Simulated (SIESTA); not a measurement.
**SIESTA on Sc (P6_3/mmc, 4 atoms in the cell)**

The first run did not converge. Several remedies were tried. Method: DFT, GGA PBE, numerical atomic orbitals DZP, PseudoDojo PBE standard norm-conserving potentials (rewritten from UPF to PSML).

Input:

```
# files in the folder: Sc.psml (PseudoDojo PBE standard)
SystemName  Sc
SystemLabel siesta

NumberOfAtoms                4
NumberOfSpecies              1
%block ChemicalSpeciesLabel
  1 21 Sc
%endblock ChemicalSpeciesLabel
LatticeConstant              1.0 Bohr
%block LatticeVectors
     6.083037844    0.000000000    0.000000000
    -3.041517977    5.268063217    0.000000000
     0.000000000    0.000000000   19.572209057
%endblock LatticeVectors
AtomicCoordinatesFormat      Ang
%block AtomicCoordinatesAndAtomicSpecies
     0.000000000    0.000000000    0.000000000  1
     0.000000000    0.000000000    5.178583500  1
    -0.000001276    1.858493596    2.589291750  1
     1.609504276    0.929245404    7.767875250  1
%endblock AtomicCoordinatesAndAtomicSpecies

XC.functional                GGA
XC.authors                   PBE
PAO.BasisSize                DZP
PAO.EnergyShift              0.005 Ry
MeshCutoff                   300 Ry
%block kgrid.MonkhorstPack
    8   0   0  0.0
    0   8   0  0.0
    0   0   3  0.0
%endblock kgrid.MonkhorstPack
OccupationFunction           FD
ElectronicTemperature        0.05 eV

MaxSCFIterations             150
SCF.Mixer.Method             Broyden
SCF.Mixer.Weight             0.2
SCF.Mixer.History            6
SCF.DM.Tolerance             1.0E-05
Diag.ParallelOverK           true
WriteForces                  true
```

The program printed (abridged):

```
        iscf     Eharris(eV)        E_KS(eV)     FreeEng(eV)     dDmax    Ef(eV) dHmax(eV)
   scf:    1    -5237.713497    -5265.163761    -5265.225573  1.729633 -5.503161  2.890004
   scf:    2    -5266.127330    -5265.675808    -5265.738061  0.054098 -5.659859  1.880282
   scf:    3    -5266.112786    -5265.985141    -5266.043801  0.086112 -5.934942  0.392857
   scf:    4    -5266.006183    -5266.003513    -5266.062168  0.009722 -5.939697  0.027394
   scf:    5    -5266.003608    -5266.003580    -5266.062262  0.001042 -5.937038  0.006917
   [... 141 lines left out ...]
   scf:  147    -5266.003578    -5266.003578    -5266.062308  0.000016 -5.939400  0.000425
   scf:  148    -5266.003578    -5266.003578    -5266.062308  0.000024 -5.939401  0.001112
   scf:  149    -5266.003575    -5266.003577    -5266.062307  0.000055 -5.939401  0.003821
   scf:  150    -5266.003575    -5266.003577    -5266.062307  0.000066 -5.939401  0.002824
SCF_NOT_CONV: SCF did not converge in maximum number of steps (required).
SCF_NOT_CONV: SCF did not converge in maximum number of steps (required).
Geom step, scf iteration, dDmax, dHmax:    0   150      0.000066     0.000208
Geom step, scf iteration, dDmax, dHmax:    0   150      0.000066     0.000208

ABNORMAL_TERMINATION
ABNORMAL_TERMINATION
Stopping Program from Node:    0
Stopping Program from Node:    0
```

Q: Which changes of the SCF settings fix it?

A: A longer mixing history. This is not unique: SCF.Mixer.History: 6 → 10 and 6 → 15 each gave convergence, in 18 and 19 iterations. MaxSCFIterations was also raised to 300 in these runs, but they ended well within the old limit of 150, so that change was not what cured them.

| change | ending | iterations | energy (eV/atom) | net moment (μB/atom) |
|---|---|---|---|---|
| MaxSCFIterations: 150 → 300; SCF.Mixer.History: 6 → 1 | not converged | 300 | – | – |
| MaxSCFIterations: 150 → 300; SCF.Mixer.History: 6 → 15 | converged | 19 | -1316.5156 | – |
| MaxSCFIterations: 150 → 300; SCF.Mixer.History: 6 → 10 | converged | 18 | -1316.5156 | – |
| MaxSCFIterations: 150 → 300; SCF.Mixer.Weight: 0.2 → 0.3 | not converged | 300 | – | – |

The starting cell was generated: these elements placed on a structure prototype, without a prior relaxation; it need not be a known phase or ordering of this composition. Its lattice was rescaled by a random factor within 2.5 % of one.
